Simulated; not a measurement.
The reference is CsPbCl3 in the cubic perovskite structure (space group Pm-3m, No. 221; a = 5.736 Å). Axes: x, y, z lie along the cube axes.

Computed with PBE, PAW, 420 eV (spin-orbit coupling left out).

Strains are applied to the cell and any free atomic positions relax.

One change was made to it. Results:

The hole mass goes from 0.22 mₑ (at R) to 0.20 mₑ along z, 0.22 mₑ across (at R); the band gap decreases by 0.07 eV (2.21 eV → 2.14 eV); the pressure (mean of the normal stresses, compression positive) goes from zero to 0.28 GPa.

Q: Which change produced these results?
(A) uniaxial strain ε_zz = −2.40 %
(B) uniaxial strain ε_zz = −3.00 %
(C) uniaxial strain ε_zz = −1.20 %

A: C, uniaxial strain ε_zz = −1.20 %. For comparison, the band gap in the other runs: uniaxial strain ε_zz = −2.40 % gives 2.05 eV; uniaxial strain ε_zz = −3.00 % gives 2.01 eV.

Spin-orbit coupling, missing from the scalar runs, can matter with Pb. Masses are band curvatures over ±0.01 Å⁻¹ around the edge. Whether these cells are dynamically stable was not tested. Many cubic perovskites are stable only at high temperature; tilts and polar distortions were not tested. This is not the structure that CsPbCl3 has at room temperature and ambient pressure.
